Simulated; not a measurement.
SiC (F-43m), PBEsol, rigid bands: Condition of this run: hydrostatic pressure -2 GPa (the target of the relaxation). band gap 1.25 eV, N_c = 1.44e19 cm⁻³ and N_v = 1.57e20 cm⁻³ at 300 K, conductivity masses of 0.296 mₑ (electrons) and 0.681 mₑ (holes). Take k_BT = 0.02585 eV.

Task: Find the intrinsic carrier density and the intrinsic Fermi level.

Result: n_i = √(N_c N_v) exp(−E_g/2k_BT) = 4.75e19 × exp(−24.18) = 1.5e9 cm⁻³. The level lies (k_BT/2) ln(N_v/N_c) = 31 meV from mid-gap (positive towards the conduction band). Each 0.1 eV added to the gap lowers n_i by a factor of 6.9.

Task: What built-in voltage has an abrupt junction with N_A = 1e17 and N_D = 1e18 cm⁻³, all dopants ionised?

Result: V_bi = E_g/e − (k_BT/e) ln(N_c N_v/(N_A N_D)) = 1.25 − 0.02585 × 10.03 = 0.99 V. It follows the computed gap one for one.

Task: What thermal injection velocity √(2k_BT/πm) limits a ballistic channel?

Result: 9.89e6 cm/s for electrons and 6.52e6 cm/s for holes, a ratio of √(m_h/m_e) = 1.52, for dilute carriers.

Rigid, parabolic bands with the computed gap; masses take one relaxation time for all states. Spin-orbit coupling is left out; where it splits the top of the valence band, N_v and the p-type Seebeck coefficient come out somewhat high without it.
